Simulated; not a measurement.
**An oxygen hop at a Y-vacancy pair in cubic BaZrO3, charge state +1**

Consider Y-vacancy pair (Y on one host Zr site, one O site vacant) in cubic BaZrO3, charge state +1. These are PBE, PAW (plane waves to 420 eV) values and carry that method's errors.

60-site cell at the relaxed PBE lattice, the Γ point alone, smearing 0.01 eV, spin-restricted, no finite-size correction. Static, classical nuclei. Spin-orbit coupling is left out. Cubic BaZrO3 is close to an instability towards octahedral tilts, so the defect can set off distortions of the whole cell. The charge state is imposed; whether it is stable for some Fermi level was not computed. Forms of the defect that were not tried may lie lower. The order of the sites in energy changes with the mesh.

Barriers: single points on a 2×2×2 k-point mesh shifted by half a step at the bands' geometries (they differ from the bands' own by up to 0.10 eV, and are uncertain by about as much).

```
Route                                                                                             Start site over the lowest site run (eV)  Hop (Å)  Forward barrier (eV)  Backward barrier (eV)   Neighbours at the start  Neighbours at the saddle  Saddle order  Forward, on the band's own sampling (eV)
------------------------------------------------------------------------------------------------  ----------------------------------------  -------  --------------------  ---------------------  ------------------------  ------------------------  ------------  ----------------------------------------
a nearby O atom hops onto the vacant site (Y-vacancy distance between ideal sites 2.11 → 4.73 Å)                                      0.14     2.08                  0.39                   0.28  Zr at 2.01, Zr at 2.36 Å              Zr at 1.93 Å  inconclusive                                      0.29
```

Paths come from nudged elastic bands with a climbing image. The hop in the table starts from a differently distorted form of the pair: the lowest site run has the same Y-vacancy distance (2.11 Å). Other atoms also move a good deal along this hop (the path is 4.08 Å long, while the O atom moves by 2.08 Å), so its barrier includes a rearrangement of the host's distortions and is not that of an O jump in an otherwise still lattice.   A further band (a nearby O atom hops onto the vacant site (Y-vacancy distance between ideal sites 2.11 → 4.73 Å), 2.25 Å) gave 0.45 eV forward on its own sampling, 0.45 eV above the lowest site run, but much of the cell moves along it, so it is not taken as a result. A further band (a nearby O atom hops onto the vacant site (Y-vacancy distance between ideal sites 2.11 → 4.73 Å), 2.35 Å) gave 0.63 eV forward on its own sampling, 0.63 eV above the lowest site run, but the program flagged the barrier as in doubt, so it is not taken as a result. A further band (a nearby O atom hops onto the vacant site (Y-vacancy distance between ideal sites 2.11 Å throughout), 2.55 Å) gave 1.31 eV forward on its own sampling, 1.31 eV above the lowest site run, but the program flagged the barrier as in doubt, so it is not taken as a result. 1 more band(s) gave no usable saddle point.
